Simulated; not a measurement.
Band-edge transport in semiconductors and insulators: CsPbCl3 (Pm-3m) under several functionals (unnamed code without spin-orbit coupling). The PBE cell:

Space group Pm-3m (No. 221); a = 5.7351 Å, b = 5.7351 Å, c = 5.7351 Å, α = 90.00°, β = 90.00°, γ = 90.00°

| atom | site | symmetry | x | y | z |
|---|---|---|---|---|---|
| Cs | 1a | m-3m | 0.0000 | 0.0000 | 0.0000 |
| Pb | 1b | m-3m | 0.5000 | 0.5000 | 0.5000 |
| Cl | 3c | 4/mm.m | 0.0000 | 0.5000 | 0.5000 |

| Functional | cell relaxed with | volume (Å³/atom) | band gap | electron conductivity mass | hole conductivity mass | Seebeck coefficient, n-type 1e19 cm⁻³ |
|---|---|---|---|---|---|---|
| PBE | PBE | 37.73 | 2.21 eV | 0.35 mₑ | 0.24 mₑ | -302 μV/K |
| r2SCAN | PBEsol | 35.47 | … | … | … | … |

**Question.** Given the cheaper levels, estimate the r2SCAN row.

**Answer.** 
- r2SCAN, band gap: 2.33 eV
- r2SCAN, electron conductivity mass: 0.33 mₑ
- r2SCAN, hole conductivity mass: 0.21 mₑ
- r2SCAN, Seebeck coefficient, n-type 1e19 cm⁻³: -291 μV/K

For the band gap, PBE gives 2.21 eV and r2SCAN 2.33 eV: PBE lies 5 % below.

Masses are for dilute carriers at 300 K, harmonic means over directions unless an axis is named. Seebeck coefficients are for the stated density at 300 K, with one relaxation time for all states and whether or not that doping can be reached. Spin-orbit coupling is left out; without it the gap and masses of crystals with these elements can be far off.

CsPbCl3 (Pm-3m): a high-temperature phase held by its symmetry.
